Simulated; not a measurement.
Defect migration in HfC (Fm-3m): Hf vacancy, neutral cell. Method: PBE, PAW (plane waves to 420 eV).

Cell of 64 host sites held at the relaxed PBE lattice; a 2×2×2 k-point mesh shifted by half a step; Fermi-Dirac width 0.10 eV, spin-restricted; finite-size errors left in. No zero-point or tunnelling terms. Spin-orbit coupling is left out. Forms of the defect that were not tried may lie lower. The start lies 0.51 eV above the lowest site run (PBE).

Barriers: single points on a 3×3×3 k-point mesh shifted by half a step at the bands' geometries.

The step: a nearby Hf atom hops onto the vacant site. Atoms about the jump, Cartesian Å from the middle of the jump, before and after:

| atom | x0 | y0 | z0 | x1 | y1 | z1 |
|---|---|---|---|---|---|---|
| Hf1 | 0.00 | 1.14 | 1.14 | 0.00 | -1.14 | -1.14 |
| C2 | 0.00 | 1.26 | -1.16 | 0.00 | 1.16 | -1.26 |
| C3 | 0.00 | -1.16 | 1.26 | 0.00 | -1.26 | 1.16 |
| C4 | -2.32 | 1.16 | 1.16 | -2.42 | 1.16 | 1.16 |
| C5 | -2.42 | -1.16 | -1.16 | -2.32 | -1.15 | -1.16 |
| Hf6 | -2.31 | 1.14 | -1.16 | -2.31 | 1.16 | -1.14 |
| Hf7 | -2.31 | -1.16 | 1.14 | -2.31 | -1.14 | 1.16 |
| C8 | 2.42 | -1.16 | -1.16 | 2.32 | -1.16 | -1.16 |
| C9 | 2.32 | 1.16 | 1.16 | 2.42 | 1.16 | 1.16 |
| Hf10 | 2.31 | 1.14 | -1.16 | 2.30 | 1.16 | -1.14 |
| Hf11 | 2.30 | -1.16 | 1.14 | 2.31 | -1.14 | 1.16 |
| Hf12 | 0.00 | 1.14 | -3.47 | 0.00 | 1.16 | -3.49 |
| Hf13 | 0.00 | -3.47 | 1.14 | 0.00 | -3.49 | 1.16 |
| Hf14 | 0.00 | 3.49 | -1.16 | 0.00 | 3.47 | -1.14 |
| Hf15 | 0.00 | -1.16 | 3.49 | 0.00 | -1.14 | 3.47 |
| C16 | 0.00 | -1.16 | -3.59 | 0.00 | -1.16 | -3.49 |
| C17 | 0.00 | -3.59 | -1.16 | 0.00 | -3.49 | -1.16 |
| C18 | 0.00 | 3.49 | 1.16 | 0.00 | 3.59 | 1.16 |
| C19 | 0.00 | 1.16 | 3.49 | 0.00 | 1.16 | 3.59 |

### Question
Where do these atoms stand at the saddle point, and how high is it?

### Answer

| atom | x | y | z |
|---|---|---|---|
| Hf1 | -0.20 | 0.01 | 0.00 |
| C2 | 0.06 | 1.43 | -1.42 |
| C3 | 0.06 | -1.41 | 1.42 |
| C4 | -2.27 | 1.08 | 1.07 |
| C5 | -2.27 | -1.07 | -1.08 |
| Hf6 | -2.44 | 1.25 | -1.24 |
| Hf7 | -2.44 | -1.23 | 1.24 |
| C8 | 2.36 | -1.10 | -1.11 |
| C9 | 2.36 | 1.12 | 1.11 |
| Hf10 | 2.37 | 1.19 | -1.19 |
| Hf11 | 2.37 | -1.18 | 1.19 |
| Hf12 | 0.01 | 1.18 | -3.54 |
| Hf13 | 0.01 | -3.53 | 1.17 |
| Hf14 | 0.01 | 3.54 | -1.18 |
| Hf15 | 0.01 | -1.17 | 3.53 |
| C16 | 0.01 | -1.15 | -3.55 |
| C17 | 0.01 | -3.54 | -1.16 |
| C18 | 0.01 | 3.55 | 1.15 |
| C19 | 0.01 | 1.16 | 3.54 |
It lies 5.68 eV above the start and 5.68 eV above the end. The saddle point's order was not checked, and it lies on a symmetry element of the cell, where a band can be held. Symmetry-equivalent saddle points exist between the same ends.
